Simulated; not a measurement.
A structure of CaF2-ML on SnS2 (SnS2 octahedral (1T); with S of the lower layer towards F of the upper; CaF2-ML a predicted or substrate-bound sheet, here free; layers strained to one cell) off equilibrium:

```xyz
6
Lattice="3.6643 0.0000 0.0000 -1.8321 3.1734 0.0000 0.0000 0.0000 25.9600" Properties=species:S:1:pos:R:3 pbc="T T T"
S      1.8321     1.0578     9.0000
Sn     0.0000     0.0000    10.4800
S      0.0000     2.1156    11.9600
F      0.0000     2.1156    15.0600
Ca     1.8321     1.0578    16.0100
F      0.0000     0.0000    16.9600
```

Calculation: PBE (plane waves to 420 eV, PAW). Spin–orbit coupling is left out. Its k-point mesh 9×9×1, Fermi–Dirac width 0.01 eV. A dipole correction is on.

Problem. What forces act on the atoms (eV/Å, in the order given)?

Solution. 
```json
[
 {"atom": "S1", "Fx": "0.000", "Fy": "0.000", "Fz": "-0.128"},
 {"atom": "Sn2", "Fx": "0.000", "Fy": "0.000", "Fz": "-0.063"},
 {"atom": "S3", "Fx": "0.000", "Fy": "0.000", "Fz": "0.002"},
 {"atom": "F4", "Fx": "0.000", "Fy": "0.000", "Fz": "0.276"},
 {"atom": "Ca5", "Fx": "0.000", "Fy": "0.000", "Fz": "0.026"},
 {"atom": "F6", "Fx": "0.000", "Fy": "0.000", "Fz": "-0.113"}
]
```
